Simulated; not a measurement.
Al on the Sc site in Al3Sc (Pm-3m). Computed with PBE, PAW (plane waves to 420 eV).

Input:

Input:
```yaml
crystal:
  lattice:
    - [8.21207648, 0.0, 0.0]
    - [0.0, 8.21207648, 0.0]
    - [0.0, 0.0, 8.21207648]
  atoms:
    - { symbol: Al, position: [0.0, 0.0, 0.0] }
    - { symbol: Al, position: [0.0, 0.25, 0.25] }
    - { symbol: Al, position: [0.25, 0.0, 0.25] }
    - { symbol: Al, position: [0.25, 0.25, 0.0] }
    - { symbol: Sc, position: [0.0, 0.0, 0.5] }
    - { symbol: Al, position: [0.0, 0.25, 0.75] }
    - { symbol: Al, position: [0.25, 0.0, 0.75] }
    - { symbol: Al, position: [0.25, 0.25, 0.5] }
    - { symbol: Sc, position: [0.0, 0.5, 0.0] }
    - { symbol: Al, position: [0.0, 0.75, 0.25] }
    - { symbol: Al, position: [0.25, 0.5, 0.25] }
    - { symbol: Al, position: [0.25, 0.75, 0.0] }
    - { symbol: Sc, position: [0.0, 0.5, 0.5] }
    - { symbol: Al, position: [0.0, 0.75, 0.75] }
    - { symbol: Al, position: [0.25, 0.5, 0.75] }
    - { symbol: Al, position: [0.25, 0.75, 0.5] }
    - { symbol: Sc, position: [0.5, 0.0, 0.0] }
    - { symbol: Al, position: [0.5, 0.25, 0.25] }
    - { symbol: Al, position: [0.75, 0.0, 0.25] }
    - { symbol: Al, position: [0.75, 0.25, 0.0] }
    - { symbol: Sc, position: [0.5, 0.0, 0.5] }
    - { symbol: Al, position: [0.5, 0.25, 0.75] }
    - { symbol: Al, position: [0.75, 0.0, 0.75] }
    - { symbol: Al, position: [0.75, 0.25, 0.5] }
    - { symbol: Sc, position: [0.5, 0.5, 0.0] }
    - { symbol: Al, position: [0.5, 0.75, 0.25] }
    - { symbol: Al, position: [0.75, 0.5, 0.25] }
    - { symbol: Al, position: [0.75, 0.75, 0.0] }
    - { symbol: Sc, position: [0.5, 0.5, 0.5] }
    - { symbol: Al, position: [0.5, 0.75, 0.75] }
    - { symbol: Al, position: [0.75, 0.5, 0.75] }
    - { symbol: Al, position: [0.75, 0.75, 0.5] }
  host:
    repeats: [2, 2, 2]
    atoms:
      - { symbol: Sc, position: [0.0, 0.0, 0.0] }
      - { symbol: Al, position: [0.0, 0.5, 0.5] }
      - { symbol: Al, position: [0.5, 0.0, 0.5] }
      - { symbol: Al, position: [0.5, 0.5, 0.0] }
basis:
  ecutwfc: 420
  ecutrho_ratio: 4
  xc_grid: 2
kpoints:
  mp_grid: { grid: [5, 5, 5], shift: [0.0, 0.0, 0.0] }
hamiltonian:
  xc: pbe
  dispersion: none
  pseudopotentials: { kind: paw }
scf:
  n_extra_bands: 25
  occupations: { method: fermi_dirac, width: 0.05 }
relax:
  f_tol: 0.02
  max_steps: 90
checkpoint:
  write: qp0m0.run
  write_every: 1000
output:
  forces: true
```

Output (later SCF tables left out, long numbers rounded):

```
Relaxation: its limit of steps is 90 (relax.max_steps)
WARN dft: RAYON_NUM_THREADS=4 ignored (pool sized by the plan → 4); use --threads N
Pseudopotentials: kind: paw
Pseudopotential: Al, paw, valence charge 3
Pseudopotential: Sc, paw, valence charge 11
Functional definition: PBE
Crystal: 32 atoms, lattice volume = 553.808 Å³
Basis set: ecut = 420 eV, 10827 PW (Γ), exchange–correlation on 120×120×120 points (8 copies of the dense FFT grid, shifted against one another)
Bands: 101, of which v1, the nominal top of the filled ones, is band 76 counted from 1 (75 counted from 0)
Symmetry: 48 space group operations
Space group: Pm-3m (ITA 221), of the structure as read, at distance tolerance 8.2e-5 Å
k-points: 10 of 125
Initial density: superposition of atomic densities (neutral atoms: chi_scale 0, normalization atom), corrected by the library's trained network
Initial wavefunctions: pseudopotential atomic-orbital guess
Eigensolver: davidson
Functional: x = pbe(κ = 0.804, μ = 0.219515), c = pbe(β = 0.066725)
SCF iter   1: F=—  HF=-28400.230399 eV  |F-HF|=—  |Δ(HF+E_count)|=         —  Δρ=2.76e-3  dr2=1.20e-1  ethr=1.77e-3  ⟨swp⟩=7.9  Hψ=5009  notcnv=0  defer=9
all-band conjugate gradients solve this SCF's bands
preconditioner: auto → Kerker (q_TF=auto, 2.199 Å⁻¹)
SCF iter   2: F=—  HF=-28400.216594 eV  |F-HF|=—  |Δ(HF+E_count)|=   1.38e-2  Δρ=1.38e-3  dr2=2.75e-2  ethr=7.93e-5  ⟨swp⟩=2.0  Hψ=1337  notcnv=0  defer=53
SCF iter   3: F=—  HF=-28400.212117 eV  |F-HF|=—  |Δ(HF+E_count)|=   4.48e-3  Δρ=3.22e-4  dr2=1.06e-3  ethr=1.81e-5  ⟨swp⟩=2.0  Hψ=1182  notcnv=0  defer=53
SCF iter   4: F=—  HF=-28400.212201 eV  |F-HF|=—  |Δ(HF+E_count)|=   8.34e-5  Δρ=8.07e-5  dr2=4.64e-5  ethr=6.95e-7  ⟨swp⟩=2.6  Hψ=1408  notcnv=0  defer=57
iter 5 did not close the SCF: its close was put off for the readings that it lacked (scf_convergence_deferred on its scf_iter line)
SCF iter   5: F=-28400.212193 eV  HF=-28400.212193 eV  |F-HF|=4.73e-7  |Δ(HF+E_count)|=   7.81e-6  Δρ=1.61e-5  dr2=1.49e-6  ethr=3.05e-8  ⟨swp⟩=2.0  Hψ=1723  notcnv=0  defer=60
SCF iter   6: F=-28400.212193 eV  HF=-28400.212193 eV  |F-HF|=7.49e-8  |Δ(HF+E_count)|=   3.71e-8  Δρ=3.92e-6  dr2=1.26e-7  ethr=9.81e-10  ⟨swp⟩=1.2  Hψ=2718  notcnv=0
SCF 1 converged in 6 iterations: F = -28400.212193 eV  dr2 = 1.26e-7
relax step   1: F+E_penalty+E_count = -28400.21219296 eV  Δ(F+E_penalty+E_count) = +0.000e0 eV  max|allowed force component| = 1.515e-1 eV/Å  Δτ_max = 0.0000 Å  (6 SCF iters, dr2 threshold 1.00e-5 eV, accepted)
relax step   2: F+E_penalty+E_count = -28400.22480287 eV  Δ(F+E_penalty+E_count) = -1.261e-2 eV  max|allowed force component| = 1.170e-1 eV/Å  Δτ_max = 0.0599 Å  (6 SCF iters, dr2 threshold 1.43e-6 eV, accepted)
relax step   3: F+E_penalty+E_count = -28400.26017766 eV  Δ(F+E_penalty+E_count) = -3.537e-2 eV  max|allowed force component| = 7.800e-3 eV/Å  Δτ_max = 0.0246 Å  (6 SCF iters, dr2 threshold 8.56e-7 eV, accepted)
relax step   4: F+E_penalty+E_count = -28400.26017768 eV  Δ(F+E_penalty+E_count) = -1.875e-8 eV  max|allowed force component| = 7.819e-3 eV/Å  Δτ_max = 0.0000 Å  (6 SCF iters, accepted)
the relaxation is at rest under the 48 symmetry operations that the run kept from its start: a minimum is not shown …
SCF converged after 6 iterations
Free energy (F): -28400.260178 eV
Harris-Foulkes:  -28400.260178 eV  (|F-HF|=7.28e-12)
Internal energy: -28400.158118 eV  (E = F + TS)
E sigma→0 (E₀):  -28400.209148 eV
Entropy (-TS):   -0.102060 eV (-3.189 meV/atom)
Fermi energy:    8.877755 eV
--- Per-component energies (eV) ---
  E_band       = -869.686475
  E_kinetic    = 2415.171133
  E_local      = -7320.483691  (includes V_loc(G=0)·N_el)
  E_nonlocal   = 844.464051
  E_hartree    = 2871.154260
  E_xc         = -1731.441040
  E_vxc        = -1638.773957  (∫ρ·V_xc dr)
  E_paw        = -18377.950388  (= ΣΔE_a)
  E_vpaw       = -912.372382  (= ΣTr[D̂ρ^β])
  E_aug_tail   = 0.000011  (compensation charges beyond the density's cutoff)
  E_ewald      = -7101.072453
  E_smearing   = -0.102060  (= −TS)
  E_closure    = -0.000000  (closes the sum)
  Σ components = -28400.260178   (vs F -28400.260178, Δ=0.00e0)
  [band-id]    e_kinetic+e_local+e_nonlocal+2·e_hartree+e_vxc+e_vpaw+e_augmentation_tail = -869.686315   (vs E_band -869.686475, Δ=1.60e-4)
--- Forces (eV/Å), atoms counted from 1 ---
  atom   1  Al    -0.00000000     0.00000000    -0.00000000
  atom   2  Al    -0.00000000     0.00781906     0.00781906
  atom   3  Al     0.00781906     0.00000000     0.00781906
  atom   4  Al     0.00781906     0.00781906    -0.00000000
  atom   5  Sc     0.00000000     0.00000000     0.00000000
  atom   6  Al    -0.00000000     0.00781906    -0.00781906
  atom   7  Al     0.00781906     0.00000000    -0.00781906
  atom   8  Al    -0.00250226    -0.00250226    -0.00000000
  atom   9  Sc     0.00000000     0.00000000     0.00000000
  atom  10  Al     0.00000000    -0.00781906     0.00781906
  atom  11  Al    -0.00250226    -0.00000000    -0.00250226
  atom  12  Al     0.00781906    -0.00781906    -0.00000000
  atom  13  Sc     0.00000000     0.00000000    -0.00000000
  atom  14  Al     0.00000000    -0.00781906    -0.00781906
  atom  15  Al    -0.00250226    -0.00000000     0.00250226
  atom  16  Al    -0.00250226     0.00250226     0.00000000
  atom  17  Sc    -0.00000000    -0.00000000    -0.00000000
  atom  18  Al    -0.00000000    -0.00250226    -0.00250226
  atom  19  Al    -0.00781906    -0.00000000     0.00781906
  atom  20  Al    -0.00781906     0.00781906    -0.00000000
  atom  21  Sc     0.00000000    -0.00000000    -0.00000000
  atom  22  Al    -0.00000000    -0.00250226     0.00250226
  atom  23  Al    -0.00781906    -0.00000000    -0.00781906
  atom  24  Al     0.00250226    -0.00250226     0.00000000
  atom  25  Sc     0.00000000    -0.00000000     0.00000000
  atom  26  Al     0.00000000     0.00250226    -0.00250226
  atom  27  Al     0.00250226     0.00000000    -0.00250226
  atom  28  Al    -0.00781906    -0.00781906    -0.00000000
  atom  29  Sc     0.00000000     0.00000000    -0.00000000
  atom  30  Al     0.00000000     0.00250226     0.00250226
  atom  31  Al     0.00250226    -0.00000000     0.00250226
  atom  32  Al     0.00250226     0.00250226    -0.00000000
  max |Σ_I F_I| component: 2.43e-17 eV/Å
--- Band table ---
  band table: none
--- Relaxed structure (4 steps of the walk, 4 accepted, 0 SCFs on fresh bases) ---
  F+E_penalty+E_count = -28400.26017768 eV   max|allowed force component| = 7.819e-3 eV/Å
  atoms:
    - { symbol: Al, position: [-2.90456e-19, -3.56468e-19, -2.77253e-19] }
    - { symbol: Al, position: [-2.90456e-19, 0.246956, 0.246956] }
    - { symbol: Al, position: [0.246956, -3.56468e-19, 0.246956] }
    - { symbol: Al, position: [0.246956, 0.246956, -2.77253e-19] }
    - { symbol: Sc, position: [-2.90456e-19, -3.56468e-19, 0.500000] }
    - { symbol: Al, position: [-2.90456e-19, 0.246956, 0.753044] }
    - { symbol: Al, position: [0.246956, -3.56468e-19, 0.753044] }
    - { symbol: Al, position: [0.249005, 0.249005, 0.500000] }
    - { symbol: Sc, position: [-2.90456e-19, 0.500000, -2.77253e-19] }
    - { symbol: Al, position: [-2.90456e-19, 0.753044, 0.246956] }
    - { symbol: Al, position: [0.249005, 0.500000, 0.249005] }
    - { symbol: Al, position: [0.246956, 0.753044, -2.77253e-19] }
    - { symbol: Sc, position: [-2.90456e-19, 0.500000, 0.500000] }
    - { symbol: Al, position: [-2.90456e-19, 0.753044, 0.753044] }
    - { symbol: Al, position: [0.249005, 0.500000, 0.750995] }
    - { symbol: Al, position: [0.249005, 0.750995, 0.500000] }
    - { symbol: Sc, position: [0.500000, -3.56468e-19, -2.77253e-19] }
    - { symbol: Al, position: [0.500000, 0.249005, 0.249005] }
    - { symbol: Al, position: [0.753044, -3.56468e-19, 0.246956] }
    - { symbol: Al, position: [0.753044, 0.246956, -2.77253e-19] }
    - { symbol: Sc, position: [0.500000, -3.56468e-19, 0.500000] }
    - { symbol: Al, position: [0.500000, 0.249005, 0.750995] }
    - { symbol: Al, position: [0.753044, -3.56468e-19, 0.753044] }
    - { symbol: Al, position: [0.750995, 0.249005, 0.500000] }
    - { symbol: Sc, position: [0.500000, 0.500000, -2.77253e-19] }
    - { symbol: Al, position: [0.500000, 0.750995, 0.249005] }
    - { symbol: Al, position: [0.750995, 0.500000, 0.249005] }
    - { symbol: Al, position: [0.753044, 0.753044, -2.77253e-19] }
    - { symbol: Sc, position: [0.500000, 0.500000, 0.500000] }
    - { symbol: Al, position: [0.500000, 0.750995, 0.750995] }
    - { symbol: Al, position: [0.750995, 0.500000, 0.750995] }
    - { symbol: Al, position: [0.750995, 0.750995, 0.500000] }
```
